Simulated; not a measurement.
Short convergence ladders for TiAl (P4mm, 2 atoms in the cell)

```yaml
crystal:
  lattice:
    - [2.84415, 0.00000, 0.00000]
    - [0.00000, 2.84415, 0.00000]
    - [0.00000, 0.00000, 4.09035]
  atoms:
    - { symbol: Ti, position: [0.00000, 0.00000, 0.01222] }
    - { symbol: Al, position: [0.50000, 0.50000, 0.50000] }
```

Base method: PBE (plane waves, PAW).

Base settings: basis.ecutwfc = 420 eV; kpoints.mp_grid.grid = 12 12 8; hamiltonian.xc = pbe; hamiltonian.pseudopotentials = {kind: paw} (the program's default PAW files); scf.occupations.method = gaussian; scf.occupations.width = 0.1 eV.

The count of work is k-points × plane waves × bands × iterations; it is no time. 

**The width of Fermi-Dirac smearing**

In this ladder: kpoints.mp_grid.grid = 20 20 13; scf.occupations.method = fermi_dirac.

Narrow widths need finer meshes than wide ones, so the last steps can hold mesh noise.

Only quantities that move along the ladder and can be compared are tabulated; pressure and forces are left out, as mesh noise rules them at narrow widths.

| scf.occupations.width | free energy less the last step's (meV/atom) | energy extrapolated to zero width less the last step's (meV/atom) |
|---|---|---|
| 1 eV | -1375.70 | -80.31 |
| 0.5 eV | -353.94 | -2.84 |
| 0.3 eV | -126.79 | -2.78 |
| 0.2 eV | -55.42 | -1.32 |
| 0.1 eV | -11.26 | 0.08 |
| 0.05 eV | 0.00 | 0.00 |

Widest scf.occupations.width that holds the energy extrapolated to zero width within 0.5 meV/atom of the last step, with all finer ones: 0.1 eV; the step before is off by 1.3 meV/atom.

Widest scf.occupations.width that holds the free energy within 5 meV/atom: not settled: the last two steps still differ by 11 meV/atom, over half the tolerance, so the ladder does not show it.

The extrapolation to zero width removes most of the smearing's effect on the energy.

**The width of Methfessel-Paxton smearing**

In this ladder: kpoints.mp_grid.grid = 20 20 13; scf.occupations.method = methfessel_paxton.

Narrow widths need finer meshes than wide ones, so the last steps can hold mesh noise.

Only quantities that move along the ladder and can be compared are tabulated; pressure and forces are left out, as mesh noise rules them at narrow widths.

```tsv
scf.occupations.width	free energy less the last step's (meV/atom)
1 eV	-2.47
0.5 eV	-0.78
0.3 eV	0.31
0.2 eV	0.18
0.1 eV	-0.05
0.05 eV	0.00
```

Widest scf.occupations.width that holds the free energy within 1 meV/atom of the last step, with all finer ones: 0.5 eV; the step before is off by 2.5 meV/atom.

**The mesh under tetrahedron occupations**

In this ladder: scf.occupations.method = tetrahedron; scf.occupations.width = default.

Only quantities that move along the ladder and can be compared are tabulated.

| kpoints.mp_grid.grid | free energy less the last step's (meV/atom) | pressure (GPa) | largest difference of a force vector from the last step's (eV/Å) | count of work / last |
|---|---|---|---|---|
| 5 5 4 | 25.90 | -1.52 | 0.069 | 0.017 |
| 6 6 4 | -2.01 | -1.72 | 0.034 | 0.033 |
| 7 7 5 | -3.43 | -1.96 | 0.014 | 0.033 |
| 9 9 7 | 0.46 | -1.92 | 0.014 | 0.057 |
| 11 11 8 | -2.15 | -1.96 | 0.001 | 0.10 |
| 14 14 10 | 0.02 | -1.95 | 0.003 | 0.21 |
| 17 17 12 | -0.23 | -1.97 | 0.003 | 0.30 |
| 22 22 15 | 0.10 | -1.97 | 0.002 | 0.59 |
| 27 27 19 | 0.00 | -1.97 | 0.000 | 1.0 |

Coarsest kpoints.mp_grid.grid that holds the forces within 0.01 eV/Å of the last step, with all finer ones: 11 11 8, at 0.10 of the last step's count of work; the step before is off by 0.014 eV/Å.

Coarsest kpoints.mp_grid.grid that holds the pressure within 0.1 GPa of the last step, with all finer ones: 7 7 5, at 0.033 of the last step's count of work; the step before is off by 0.25 GPa.

Coarsest kpoints.mp_grid.grid that holds the free energy within 0.5 meV/atom of the last step, with all finer ones: 14 14 10, at 0.21 of the last step's count of work; the step before is off by 2.1 meV/atom.

On the base run: the starting cell has typed, rounded lattice constants, without a prior relaxation at this level. Its lattice was rescaled by up to half a per cent. One atom was moved a little off its site on purpose. Spin polarisation is off. The program's pressure includes its estimate of the finite-basis (Pulay) stress.

Left out of this page: 4 runs of the series outside the window shown, repeating another row's setting, or not comparable.

Keys are those of the program.
